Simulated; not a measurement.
## Input and output of a self-consistent single point for a (111) slab of CaO (cut from a parent of space group no. 225; 24 atoms in the cell)

Method: PBE, PAW files (plane waves).

Input as run:

Input:
```yaml
crystal:
  lattice:
    - [6.79828000, 0.00000000, 0.00000000]
    - [3.39914000, 5.88748300, 0.00000000]
    - [0.00000000, 0.00000000, 18.93840000]
  atoms:
    - { symbol: Ca, position: [0.75000000, 0.75000000, 0.39009100] }
    - { symbol: Ca, position: [0.25000000, 0.25000000, 0.39009100] }
    - { symbol: Ca, position: [0.75000000, 0.25000000, 0.39009100] }
    - { symbol: Ca, position: [0.25000000, 0.75000000, 0.39009100] }
    - { symbol: Ca, position: [0.41666700, 0.41666700, 0.53664000] }
    - { symbol: Ca, position: [0.91666700, 0.91666700, 0.53664000] }
    - { symbol: Ca, position: [0.41666700, 0.91666700, 0.53664000] }
    - { symbol: Ca, position: [0.91666700, 0.41666700, 0.53664000] }
    - { symbol: Ca, position: [0.08333300, 0.08333300, 0.68318300] }
    - { symbol: Ca, position: [0.58333300, 0.58333300, 0.68318300] }
    - { symbol: Ca, position: [0.08333300, 0.58333300, 0.68318300] }
    - { symbol: Ca, position: [0.58333300, 0.08333300, 0.68318300] }
    - { symbol: O, position: [0.91666700, 0.91666700, 0.31681700] }
    - { symbol: O, position: [0.41666700, 0.41666700, 0.31681700] }
    - { symbol: O, position: [0.91666700, 0.41666700, 0.31681700] }
    - { symbol: O, position: [0.41666700, 0.91666700, 0.31681700] }
    - { symbol: O, position: [0.58333300, 0.58333300, 0.46336500] }
    - { symbol: O, position: [0.08333300, 0.08333300, 0.46336500] }
    - { symbol: O, position: [0.58333300, 0.08333300, 0.46336500] }
    - { symbol: O, position: [0.08333300, 0.58333300, 0.46336500] }
    - { symbol: O, position: [0.25000000, 0.25000000, 0.60991400] }
    - { symbol: O, position: [0.75000000, 0.75000000, 0.60991400] }
    - { symbol: O, position: [0.25000000, 0.75000000, 0.60991400] }
    - { symbol: O, position: [0.75000000, 0.25000000, 0.60991400] }
kpoints:
  mp_grid: { grid: [3, 3, 1] }
hamiltonian:
  xc: pbe
  pseudopotentials: { paw: { folder: ./paw }, kind: paw }
efield:
  axis: 3
  dipole_correction: true
scf:
  occupations: { method: fermi_dirac, width: 0.05 }
output:
  forces: true
  eigenvalues: true
```

The program printed (abridged):

```
WARN the atoms were moved onto the symmetric positions of the space group found under crystal.symmetry.tolerance 1.0e-5 (fractional …
WARN basis.ecutwfc = 420 eV, the default
WARN dft: RAYON_NUM_THREADS=1 ignored (pool sized by the plan → 1); use --threads N
Pseudopotentials: kind: paw
Pseudopotential: Ca, paw, valence charge 10
Pseudopotential: O, paw, valence charge 6
Crystal: 24 atoms, lattice volume = 758.005 Å³
Basis set: ecut = 420 eV, 14835 PW (Γ), exchange–correlation on 96×96×256 points (8 copies of the dense FFT grid, shifted against one another)
Bands: 120, of which v1, the nominal top of the filled ones, is band 96 counted from 1 (95 counted from 0)
Symmetry: 24 space group operations
Space group: P3m1 (ITA 156), of the structure as read, at distance tolerance 9.1e-5 Å
k-points: 3 of 9 (time reversal used)
Initial density: superposition of atomic densities (neutral atoms: chi_scale 0, normalization atom)
Initial wavefunctions: pseudopotential atomic-orbital guess
Eigensolver: davidson
Functional: x = pbe(κ = 0.804, μ = 0.2195149727645171), c = pbe(β = 0.06672455060314922)
SCF iter   1: F=—  HF=-28666.970579 eV  |F-HF|=—  |Δ(HF+E_count)|=         —  Δρ=1.04e-1  dr2=2.30e2  ethr=3.10e-3  p=0.000 e·Å  D=2.32e-5 V/Å  ΔV_dip=-0.00 eV  dr2_dipole=1.16e2  V_vac-E_F(+/−)=9.63/9.63 eV  ⟨swp⟩=11.3  Hψ=2165  notcnv=0  defer=4
all-band conjugate gradients solve this SCF's bands
efield: sawtooth ramp at fractional position 0.9500 (placed from the atoms, in the widest stretch of the axis that holds none …
preconditioner: auto → Resta (q_TF=auto, 2.170 Å⁻¹)
SCF iter   2: F=—  HF=-29613.989679 eV  |F-HF|=—  |Δ(HF+E_count)|=    9.47e2  Δρ=4.43e-1  dr2=1.91e4  ethr=3.10e-3  p=8.868 e·Å  D=2.12e0 V/Å  ΔV_dip=-40.09 eV  dr2_dipole=1.57e4  V_vac-E_F(+/−)=-6.65/33.44 eV  ⟨swp⟩=25.3  Hψ=7180  notcnv=0  defer=63  recentre…
   [... lines left out ...]
SCF iter  24: F=-28630.173598 eV  HF=-28630.173598 eV  |F-HF|=6.71e-9  |Δ(HF+E_count)|=   1.58e-8  Δρ=1.17e-6  dr2=1.29e-8  ethr=5.21e-11  p=1.194 e·Å  D=2.85e-1 V/Å  ΔV_dip=-5.40 eV  dr2_dipole=6.87e-10  V_vac-E_F(+/−)=3.99/9.39 eV  ⟨swp⟩=25.3  [...]
WARN: efield: at this solve's end the planar-averaged density reaches 3.44e-4 e/Å³ inside the ramp window [0.8972, 0.1028] (bound 1e-5 e/Å³) …
SCF 1 converged in 24 iterations: F = -28630.173598 eV  dr2 = 1.29e-8
SCF converged after 24 iterations
Free energy (F): -28630.173598 eV
Harris-Foulkes:  -28630.173598 eV  (|F-HF|=6.71e-9)
Internal energy: -28629.850530 eV  (E = F + TS)
E sigma→0 (E₀):  -28630.012064 eV
Entropy (-TS):   -0.323068 eV (-13.461 meV/atom)
Fermi energy:    0.568309 eV
Dipole field:    D = 0.284942 V/Å  (p = 1.193624 e·Å, saw-weighted, corrected)
Work function:   Φ+ = withheld (plateau slope 3.3e-2 eV/Å)   Φ− = 9.3942 eV
Levels:          The Fermi level and band energies are counted from a zero that moves with the ramp; work functions are not
Vacuum region:   at the solve's end the planar-averaged density reaches 3.44e-4 e/Å³ inside the ramp window [0.8972, 0.1028] (bound 1e-5 e/Å³)
--- Per-component energies (eV) ---
  E_band       = -2928.365501
  E_kinetic    = 5074.507052
  E_local      = -93980.930617  (includes V_loc(G=0)·N_el)
  E_nonlocal   = 1711.329663
  E_hartree    = 44331.588710
  E_xc         = -2403.476160
  E_vxc        = -3013.666477  (∫ρ·V_xc dr)
  E_paw        = -12327.331889  (= ΣΔE_a)
  E_vpaw       = -1373.632189  (= ΣTr[D̂ρ^β])
  E_aug_tail   = 0.008942  (compensation charges beyond the density's cutoff)
  E_efield     = 0.170057  (sawtooth field / dipole correction)
  E_vefield    = -9.151338  (∫n·V_field dr)
  E_ewald      = 28964.283713
  E_smearing   = -0.323068  (= −TS)
  E_closure    = 0.000000  (closes the sum)
  Σ components = -28630.173598   (vs F -28630.173598, Δ=0.00e0)
--- Forces (eV/Å), atoms counted from 1 ---
  atom   1  Ca    -0.00000000     0.00000000    -2.44854971
  atom   2  Ca    -0.00000000     0.00000000    -2.44854971
  atom   3  Ca    -0.00000000     0.00000000    -2.44854971
  atom   4  Ca    -0.00000000     0.00000000    -2.44854971
  atom   5  Ca    -0.00000000    -0.00000000    -1.45796452
  atom   6  Ca    -0.00000000    -0.00000000    -1.45796452
  atom   7  Ca    -0.00000000    -0.00000000    -1.45796452
  atom   8  Ca    -0.00000000    -0.00000000    -1.45796452
  atom   9  Ca    -0.00000000    -0.00000000    -0.29399611
  atom  10  Ca    -0.00000000    -0.00000000    -0.29399611
   [... lines left out ...]
  atom  15  O      0.00000000    -0.00000000     1.65676823
  atom  16  O      0.00000000    -0.00000000     1.65676823
  atom  17  O      0.00000000    -0.00000000     1.42801937
  atom  18  O      0.00000000    -0.00000000     1.42801937
  atom  19  O      0.00000000    -0.00000000     1.42801937
  atom  20  O      0.00000000    -0.00000000     1.42801937
  atom  21  O      0.00000000    -0.00000000     1.11533611
  atom  22  O      0.00000000    -0.00000000     1.11533611
  atom  23  O      0.00000000    -0.00000000     1.11533611
  atom  24  O      0.00000000    -0.00000000     1.11533611
  max |Σ_I F_I| component: 1.55e-3 eV/Å
--- Band table (eV) ---
  k-point 0: bands = ["-41.2009", "-41.1406", "-41.1406", "-41.1406", "-39.2531", "-39.1863", "-39.1863", "-39.1863", "-37.5269", "-37.4608", "-37.4608", "-37.4608", "-22.5922", "-22.5922", "-22.5922", "-22.3723", "-22.1662", "-22.1662", "-22.1662", [...]
  k-point 1: bands = ["-41.1859", "-41.1558", "-41.1407", "-41.1407", "-39.2365", "-39.2031", "-39.1863", "-39.1863", "-37.5105", "-37.4775", "-37.4609", "-37.4609", "-22.5269", "-22.5269", "-22.4772", "-22.3493", "-22.2136", "-22.2136", "-22.2008", [...]
  k-point 2: bands = ["-41.1634", "-41.1634", "-41.1634", "-41.1331", "-39.2115", "-39.2115", "-39.2115", "-39.1779", "-37.4858", "-37.4858", "-37.4858", "-37.4525", "-22.4728", "-22.4025", "-22.4025", "-22.4025", "-22.3436", "-22.2095", "-22.2095", [...]
```

The run converged in 24 iterations.

The starting cell comes from a database of computed structures (which also holds hypothetical and non-ambient phases and stackings), without a prior relaxation at this level. The slab is cut from that crystal, and its faces are unrelaxed. It is polar: one face ends in an O layer and the other in a Ca layer, with no reconstruction or adsorbates to compensate them, so its dipole and missing gap don't stand for bulk CaO, an insulator. Spin polarisation is off, though cut faces can carry moments; the slab shows no gap. Forces in this geometry exceed 1 eV/Å.

Cost on one core of a shared machine: roughly 60 s.
